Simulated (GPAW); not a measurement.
Band structure of CuAu (P1, 2 atoms in the cell).

```
CuAu
1.0
    2.85070     0.00000     0.00000
    0.00000     2.85070     0.00000
    0.00000     0.00000     3.58161
Cu Au
1 1
Direct
  0.49451   0.49531   0.50347
  0.00549   0.00469   0.99653
```

Method: PBE, GPAW PAW datasets PBE (gpaw-data 1.0.1) (plane waves; GPAW).

Settings: mode = pw; ecut = 800 eV; xc = PBE; kpts = 9 9 7; mesh shift (steps) = 0 0 0; occupations.name = fermi-dirac; occupations.width = 0.1 eV; nbands = -8; convergence.density = 1e-05 e/electron; symmetry.symmorphic = false; symmetry.tolerance = 0.0005; maxiter = 120; bandpath_npoints = 40.

The starting cell comes from a database of computed structures (which also holds hypothetical and non-ambient phases and stackings), without a prior relaxation at this level. Its atoms were displaced at random from the sites of space group no. 123. Spin-orbit coupling is off. Spin polarisation is off.

Levels in eV from the Fermi level, bands 8 to 15:
| point | 8 | 9 | 10 | 11 | 12 | 13 | 14 | 15 |
|---|---|---|---|---|---|---|---|---|
| Γ | -2.12 | -1.73 | -1.51 | -1.51 | 2.72 | 8.79 | 9.63 | 9.63 |
| X | -2.98 | -2.46 | -2.24 | -1.02 | -0.43 | 10.01 | 10.12 | 11.68 |
| M | -1.73 | -1.37 | -1.37 | 0.38 | 0.39 | 4.75 | 6.55 | 10.75 |
| Z | -2.94 | -2.39 | -2.39 | -2.27 | -2.06 | 14.40 | 14.55 | 14.56 |
| R | -1.81 | -1.59 | -1.54 | -1.08 | -1.06 | 2.62 | 4.47 | 16.05 |
| A | -2.15 | -1.88 | -1.73 | 5.28 | 5.48 | 5.49 | 5.88 | 6.65 |

Bands cross the Fermi level along this path, so the cell is metallic at this level.
